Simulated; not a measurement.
Base system: SnSe₂ in the CdI2 type structure (space group P-3m1, No. 164; a = 3.7936 Å, c = 5.7438 Å; layered, stacked along the Cartesian z axis). Axes: x lies along a and z along c of the hexagonal cell.

Structures relaxed with PBEsol-D3(BJ) (PAW; 420 eV plane waves; no spin-orbit coupling).

Base:

Simulated powder pattern, Cu Kα, λ = 1.54184 Å (kinematic, ideal powder, no thermal factors, no anomalous dispersion; the 8 strongest lines at most, above 2 %, up to 2θ = 90°):

| 2θ (°) | I/Imax (%) | hkl |
|---|---|---|
| 15.43 | 22 | (001) |
| 31.37 | 100 | (011) |
| 41.78 | 50 | (102) |
| 47.96 | 32 | (110) |
| 58.43 | 16 | (201) |
| 65.46 | 13 | (022) |
| 78.87 | 14 | (121) |
| 85.12 | 13 | (212) |

Now apply this change: compressive biaxial strain of 1.50 % in the plane normal to [001], as in epitaxy on a mismatched substrate; the out-of-plane cell vector and the atoms relax.

After the change:

Simulated powder pattern, Cu Kα, λ = 1.54184 Å (kinematic, ideal powder, no thermal factors, no anomalous dispersion; the 8 strongest lines at most, above 2 %, up to 2θ = 90°):

| 2θ (°) | d (Å) | I/Imax (%) | hkl |
|---|---|---|---|
| 15.14 | 5.852 | 25 | (001) |
| 31.59 | 2.832 | 100 | (011) |
| 41.61 | 2.170 | 52 | (102) |
| 48.74 | 1.868 | 32 | (110) |
| 54.96 | 1.671 | 13 | (103) |
| 59.25 | 1.560 | 16 | (201) |
| 65.97 | 1.416 | 13 | (022) |
| 80.17 | 1.197 | 13 | (121) |

The indices refer to the base's conventional cell; one index is shown for lines that coincide.

Stability against distortions was not tested. The final runs are not spin-polarised.
